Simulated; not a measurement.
Data:

Host crystal: anatase TiO2, with a band gap (PBE, scalar-relativistic without spin-orbit coupling).

End structure of SiH3 on the 1x1 (101) surface of anatase TiO2 (cut with top plane O), one in a 2x1 cell, started at the site 'hollow O-O-O over O at depth 4.4 Å':

```xyz
40
Lattice="7.5975 0.0000 0.0000 1.8994 5.2090 0.0000 0.0000 0.0000 28.5000" Properties=species:S:1:pos:R:3 pbc="T T T"
O      1.8994     2.2734     9.5548
O      5.6981     2.2734     9.5548
Ti     1.8994     3.8696    10.4672
Ti     5.6981     3.8696    10.4672
O      3.7988     4.3968    10.2347
O      7.5975     4.3968    10.2347
O      3.7988     0.6610    10.9426
O      7.5975     0.6610    10.9426
Ti     1.8994     1.0646    10.9433
Ti     5.6981     1.0646    10.9433
O      1.8994     2.8956    11.9562
O      5.6981     2.8956    11.9562
O      1.8994     0.6402    13.0347
O      5.6981     0.6402    13.0347
Ti     1.8833     2.4183    13.9021
Ti     5.7062     2.3886    13.9404
O      3.7979     2.8109    14.0132
O      7.5962     2.8028    14.0081
O      1.8988     4.3254    14.5078
O      5.6970     4.3293    14.5109
Ti     3.8065     4.7116    14.5163
Ti     7.5949     4.7477    14.5442
O      1.8865     1.2989    15.4875
O      5.7033     1.2760    15.4818
O      3.8071     4.2366    16.5877
O      7.5921     4.2165    16.5568
Ti     1.8662     0.9356    17.3546
Ti     5.7126     0.8275    17.5158
O      3.7935     1.2607    17.5722
O      7.5991     1.2124    17.5975
O      1.9000     2.7078    18.2601
O      5.6904     2.7166    18.2710
Ti     3.8142     3.1676    18.0075
Ti     7.5803     3.2587    18.0577
O      3.8005     4.8221    19.0782
O      7.5853     4.8313    18.9629
Si     3.8094     5.3130    20.6715
H      5.0162     6.1551    20.9289
H      2.5780     6.1080    20.9582
H      3.8422     4.0994    21.5431
```

Set-up: 40 atoms, 9.4 Å thick at the start under the adsorbate (thin: gaps and levels are the slab's own); mesh 3x4x1; 0.01 eV smearing; dipole correction on; 14 atoms held, the rest relaxed; no symmetry held; spin-polarised, ending with about 0.4 μB a cell, a value that depends on the mesh; orders that need a larger cell were not tried, no spin-orbit, no U, no dispersion correction. The slab shows no gap over 0.04 eV on its mesh. At the end it is bonded to O. In PBE it is, or lies within 0.03 eV of, the lowest of the starts that converged.

A negative adsorption energy means that the adsorbate is more stable on the surface than in its reference.

Question: Predict the change of the step from the bottom to the top vacuum level, against the clean slab from PBE.

Answer: -1.19 eV

Question: Give the work function of the top face at the level PBE.

Answer: 3.62 eV

Question: What adsorption energy against SiH4(g) − ½ H2(g) does PBE give?

Answer: -8.9 kcal/mol
